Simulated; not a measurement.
Base system: LaOF (space group P4/nmm, No. 129; a = 4.0401 Å, c = 5.7779 Å; a cell from a computed database, its experimental status unchecked).

One thing is altered: an isotropic linear strain of +2.27 %, atoms relaxed at fixed cell.

Levels (PAW): PBEsol (420 eV, no spin-orbit coupling); PBEsol+SOC (420 eV, with spin-orbit coupling).

The geometry is relaxed with PBEsol.

- PBEsol smallest direct gap: 4.59 eV
- PBEsol lowest conduction level above the VBM at special points: A 4.51 eV; M 4.66 eV; Γ 4.69 eV; X 4.76 eV
- PBEsol gap character: indirect, A–Z (43 % along) → A

Task: What does PBEsol+SOC give at this geometry for the smallest direct gap, lowest conduction level above the VBM at special points and gap character?

Result: The smallest direct gap hardly moves (4.59 eV against 4.60 eV); the lowest conduction level above the VBM at special points changes from A 4.51 eV; M 4.66 eV; Γ 4.69 eV; X 4.76 eV to A 4.52 eV; M 4.66 eV; Γ 4.69 eV; X 4.76 eV; the gap character changes from indirect, A–Z (43 % along) → A to indirect, A–Z (43 % along) → A–Z (14 % along).

Single points use the geometry relaxed with PBEsol. Differences between runs with and without spin-orbit coupling are approximate. No phonon test of stability was made.
